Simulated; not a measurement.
Amorphous Si24O48W, 73 atoms at 2.45 g/cm³, one PBE-relaxed geometry, zone centre. Methods: PBE, scalar-relativistic without spin-orbit coupling; r2SCAN, scalar-relativistic without spin-orbit coupling; HSE06, scalar-relativistic without spin-orbit coupling. Plane waves to 420 eV (r2SCAN 500 eV); exact exchange is cut at the cell's faces. The usual formal charges leave 6 electrons over, so the level spacing at the Fermi energy parts defect or band states and needn't be the band gap. The cell is spin-polarised, with a total moment of 2 μB in all three methods; other moments were not compared here. In such a cell the level spacing at the Fermi energy can part levels of unlike spin. At PBE the levels at both edges of the gap are localised (band-tail or defect states), and the nearest spread-out levels lie 5.5 eV apart at the zone centre.

The cell was made by melting and quenching with the CHGNet potential and then relaxed with DFT. O atoms were pushed apart under 1.9 Å during the dynamics, to hinder bonds among them. The hot cell started wider than the set density and was brought back towards it in steps. It is the lowest in DFT energy of 2 quenches. It is a model cell: composition and starting density were chosen by hand, and all elements were melted together. No dispersion term was used. Its final density is the set value. The simulated quench (nominally 400 K/ps over its main leg) is rapid and tends to freeze in more defects than a deposited or slowly cooled glass has. One small periodic cell is one sample of the glass; other quenches scatter about these values. The volume was held where the preparation left it and the shape relaxed, at a PBE pressure of 1.5 GPa. Stress components on the final sampling reach 1.7 GPa. Cycles of charging lowered its energy after that relaxation.

The relaxation ran on the zone centre alone. At PBE the level spacing at the Fermi energy is 1.02 eV on a 2×2×2 Γ-centred mesh, and the spacing at the zone centre alone 1.02 eV.

Q: What zone-centre spacing does r2SCAN give, roughly?

A: 1.59 eV (+0.57 eV against PBE).

Q: What zone-centre spacing does HSE06 give, roughly?

A: 2.74 eV (+1.71 eV against PBE).

The highest filled and the lowest empty state spread over these numbers of atoms (participation numbers): PBE: 2.6 and 2.9; r2SCAN: 2.5 and 2.3; HSE06: 2.5 and 2.5.
